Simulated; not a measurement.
# Cu on the 1x1 (001) surface of tetragonal MoSi2 (cut with top plane Si), one in a 2x2 cell, started at the site 'bridge Si-Si (span 3.2 Å)'

Host crystal: tetragonal MoSi2, a metal or without a clear band gap (PBE).

These are PBE (plane waves to 420 eV, PAW) values and carry that method's errors.

Slab: 25 atoms, 6.3 Å thick at the start under the adsorbate (thin: gaps and levels are the slab's own); k 5x5x1, smearing 0.1 eV, dipole-corrected; 12 atoms held, the rest relaxed; symmetry of the start imposed; no spin, no spin-orbit, no U, no dispersion correction. At the end it is bonded to 2 Mo + 2 Si. In PBE it is, or lies within 0.03 eV of, the lowest of the starts that converged.

```
Quantity                                                                                                                  Result
--------------------------------------------------------------------------------------  ----------------------------------------
adsorption energy against an atom of fcc Cu                                                                              552 meV
work function of the top face                                                                                            4.18 eV
change of the work function                                                                                             -0.26 eV
change of the step from the bottom to the top vacuum level, against the clean slab                                      -0.26 eV
energy released by relaxation                                                                                            0.44 eV
height of the binding atom over the mean of the host atoms within 0.3 Å of the top one                                   1.349 Å
nearest host atoms of the binding atom                                                  Si at 2.21 Å, Si at 2.21 Å, Mo at 3.05 Å
largest move of a host atom                                                                                               0.21 Å
cost                                                                                      about 10 core-minutes (a rough figure)
```

A negative adsorption energy means that the adsorbate is more stable on the surface than in its reference.
